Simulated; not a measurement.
Results of LDA (plane waves, PAW) for BiFeO₃ (R3m, No. 160, 10 atoms in the cell; start mp-22949; a measured phase of this formula has another space group).

Settings: plane-wave cutoff 520 eV, 8×8×8 k mesh, Fermi–Dirac smearing 0.01 eV, antiferromagnetic order (the two Fe moments opposed, 3.2 μB each), scalar-relativistic PAW data made under PBE.

Cell (relaxed at this level):

```yaml
crystal:
  lattice:
    - [2.75074, 1.58814, 4.56637]
    - [-2.75074, 1.58814, 4.56637]
    - [0.00000, -3.17629, 4.56637]
  atoms:
    - { symbol: Fe, position: [0.97960, 0.97960, 0.97960] }
    - { symbol: Fe, position: [0.47960, 0.47960, 0.47960] }
    - { symbol: Bi, position: [0.25872, 0.25872, 0.25872] }
    - { symbol: Bi, position: [0.75872, 0.75872, 0.75872] }
    - { symbol: O, position: [0.21752, 0.69025, 0.21752] }
    - { symbol: O, position: [0.21752, 0.21752, 0.69025] }
    - { symbol: O, position: [0.69025, 0.21752, 0.21752] }
    - { symbol: O, position: [0.71752, 0.19025, 0.71752] }
    - { symbol: O, position: [0.71752, 0.71752, 0.19025] }
    - { symbol: O, position: [0.19025, 0.71752, 0.71752] }
```

Problem. What does this level give for the band gap and Γ–Γ gap?

Solution. 
- band gap: 0.22 eV (on the SCF k mesh)
- Γ–Γ gap: 0.99 eV

Note: the magnetic order was assumed, not searched for or taken from measurement; the relaxation could not lower the start's symmetry, so the cell can be a saddle point above a distorted one.

Spin–orbit coupling is not included.

The computed numbers hold no vibrational or temperature effects.

Computing time: very roughly 11 core-minutes.

A start named mp-… is a Materials Project structure, which need not be a measured phase.
